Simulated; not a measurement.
Consider AlP in the zinc blende structure (space group F-43m, No. 216; a = 5.4786 Å). Axes: x, y, z lie along the cube axes.

Level of theory: r2SCAN (PAW; 500 eV plane waves; no spin-orbit coupling).

For the base:

```
Quantity              Result
-------------------  -------
Smallest direct gap  3.91 eV
```

Modification: a free-standing slab of 3 layers (6 atoms, 2 a layer) is cut normal to [110], with 15 Å of vacuum and the in-plane cell held at bulk.

### Question
What does the calculation give for the smallest direct gap after the change?

### Answer
The smallest direct gap shrinks by 3.08 eV (3.91 eV → 0.83 eV).

### Question
What happens to the gap character?

### Answer
The gap character amounts to indirect, Z → X.

### Question
What does the calculation give for the excess energy per area of both faces after the change?

### Answer
The excess energy per area of both faces (slab less bulk energy over the cell's area: twice a surface energy) comes out as 2.20 J/m².

### Question
What does the calculation give for the change of the spacing d12 from its bulk value of 1.937 Å after the change?

### Answer
The change of the spacing d12 from its bulk value of 1.937 Å comes out as -4.8 %.

The excess energy carries the mismatch between the slab's and the bulk's meshes. No phonon test of stability was made. k-point labels follow each cell's own Brillouin zone.
